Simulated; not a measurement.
Starting structure for the (000-1) surface of wurtzite BeO, O-terminated, H on every top atom (bottom of the slab: 2 H on 4 bottom sites).

```yaml
crystal:
  lattice:
    - [5.42362, 0.00000, 0.00000]
    - [-2.71181, 4.69699, 0.00000]
    - [0.00000, 0.00000, 28.00000]
  atoms:
    - { symbol: Be, position: [0.33333, 0.16667, 0.33844] }
    - { symbol: Be, position: [0.83333, 0.16667, 0.33844] }
    - { symbol: Be, position: [0.33333, 0.66667, 0.33844] }
    - { symbol: Be, position: [0.83333, 0.66667, 0.33844] }
    - { symbol: O, position: [0.16667, 0.33333, 0.35767] }
    - { symbol: O, position: [0.66667, 0.33333, 0.35767] }
    - { symbol: O, position: [0.16667, 0.83333, 0.35767] }
    - { symbol: O, position: [0.66667, 0.83333, 0.35767] }
    - { symbol: Be, position: [0.16667, 0.33333, 0.41709] }
    - { symbol: Be, position: [0.66667, 0.33333, 0.41709] }
    - { symbol: Be, position: [0.16667, 0.83333, 0.41709] }
    - { symbol: Be, position: [0.66667, 0.83333, 0.41709] }
    - { symbol: O, position: [0.33333, 0.16667, 0.43632] }
    - { symbol: O, position: [0.83333, 0.16667, 0.43632] }
    - { symbol: O, position: [0.33333, 0.66667, 0.43632] }
    - { symbol: O, position: [0.83333, 0.66667, 0.43632] }
    - { symbol: Be, position: [0.33333, 0.16667, 0.49574] }
    - { symbol: Be, position: [0.83333, 0.16667, 0.49574] }
    - { symbol: Be, position: [0.33333, 0.66667, 0.49574] }
    - { symbol: Be, position: [0.83333, 0.66667, 0.49574] }
    - { symbol: O, position: [0.16667, 0.33333, 0.51497] }
    - { symbol: O, position: [0.66667, 0.33333, 0.51497] }
    - { symbol: O, position: [0.16667, 0.83333, 0.51497] }
    - { symbol: O, position: [0.66667, 0.83333, 0.51497] }
    - { symbol: Be, position: [0.16667, 0.33333, 0.57440] }
    - { symbol: Be, position: [0.66667, 0.33333, 0.57440] }
    - { symbol: Be, position: [0.16667, 0.83333, 0.57440] }
    - { symbol: Be, position: [0.66667, 0.83333, 0.57440] }
    - { symbol: O, position: [0.33333, 0.16667, 0.59362] }
    - { symbol: O, position: [0.83333, 0.16667, 0.59362] }
    - { symbol: O, position: [0.33333, 0.66667, 0.59362] }
    - { symbol: O, position: [0.83333, 0.66667, 0.59362] }
    - { symbol: Be, position: [0.33333, 0.16667, 0.65305] }
    - { symbol: Be, position: [0.83333, 0.16667, 0.65305] }
    - { symbol: Be, position: [0.33333, 0.66667, 0.65305] }
    - { symbol: Be, position: [0.83333, 0.66667, 0.65305] }
    - { symbol: O, position: [0.16667, 0.33333, 0.67227] }
    - { symbol: O, position: [0.66667, 0.33333, 0.67227] }
    - { symbol: O, position: [0.16667, 0.83333, 0.67227] }
    - { symbol: O, position: [0.66667, 0.83333, 0.67227] }
    - { symbol: H, position: [0.33333, 0.16667, 0.29094] }
    - { symbol: H, position: [0.83333, 0.66667, 0.29094] }
    - { symbol: H, position: [0.16667, 0.33333, 0.70906] }
    - { symbol: H, position: [0.66667, 0.33333, 0.70906] }
    - { symbol: H, position: [0.16667, 0.83333, 0.70906] }
    - { symbol: H, position: [0.66667, 0.83333, 0.70906] }
```

Level of theory: PBE (plane waves to 420 eV, PAW).

Set-up: 46 atoms, 11.7 Å thick at the start with caps and adatoms (thin: gaps and levels are the slab's own); mesh 5x5x1; 0.025 eV smearing; dipole correction on; 8 atoms held, the rest relaxed; symmetry of the start imposed; no spin (no spin-polarised run to compare, though such a face may carry moments), no spin-orbit, no U. Held atoms (counted from 1): 9, 10, 11, 12, 13, 14, 15, 16.

Task: Which atoms move most when this structure relaxes, how far, and what energy is gained?

Result: the energy falls by 1.31 eV; 2 H–O bonds broke; H came loose; H came loose; like top atoms buckled by 0.9 Å. It is one candidate, not shown to be the stable structure of the face. Moves over a fifth of the largest (Å, atoms counted from 1):

```tsv
atom	Δx	Δy	Δz
H44	-0.70	0.41	0.81
H45	-0.70	0.41	0.81
Be2	-0.02	0.01	0.23
Be3	-0.02	0.01	0.23
```

Path of the relaxation:

| step | E − E_final (eV) |
|---|---|
| 1 | 1.306 |
| 5 | 0.441 |
| 9 | 0.326 |
| 13 | 0.279 |
| 17 | 0.218 |
| 22 | 0.018 |
| 26 | 0.001 |
| 32 | 0.000 |
